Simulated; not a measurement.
Reference: Re (P6_3/mmc), PBEsol, DFPT electron-phonon coupling, linearised Boltzmann equation (plane waves, PAW, scalar-relativistic); axes and stresses refer to this cell.

```xyz
2
Lattice="2.7491 0.0000 0.0000 -1.3745 2.3808 0.0000 0.0000 0.0000 4.4485" Properties=species:S:1:pos:R:3 pbc="T T T"
Re     0.0000     1.5872     1.1121
Re     1.3745     0.7936     3.3364
```

resistivity at 300 K: 12.6 μΩ·cm
Tc at μ* = 0.13: 4.5 K
electron-phonon coupling λ: 0.68

Task: Change: hydrostatic pressure -4 GPa. What happens to resistivity at 300 K, Tc at μ* = 0.13, electron-phonon coupling λ?

Result: resistivity at 300 K goes to 13.5 μΩ·cm, a move of 7 % that is no larger than the two runs' mesh errors together; Tc at μ* = 0.13 rises to 4.9 K; electron-phonon coupling λ goes up to 0.70.

Task: Change: hydrostatic pressure 15 GPa. What happens to resistivity at 300 K, Tc at μ* = 0.13, electron-phonon coupling λ?

Result: resistivity at 300 K drops to 10.3 μΩ·cm; Tc at μ* = 0.13 drops to 3.3 K; electron-phonon coupling λ decreases to 0.60.

Metals; harmonic phonons alone scatter; means over directions. Tc is from the anisotropic Migdal-Eliashberg equations; μ* is a chosen number, and for metals of groups 4 to 10 Tc can lie well above the measured one. Halving the electron mesh moves these values by up to 4 %; q meshes are mostly untested. Spin-orbit coupling is left out unless a row names it. Stresses and pressures are the targets of the relaxation.  The structure type is held under load, also where the real crystal would transform.
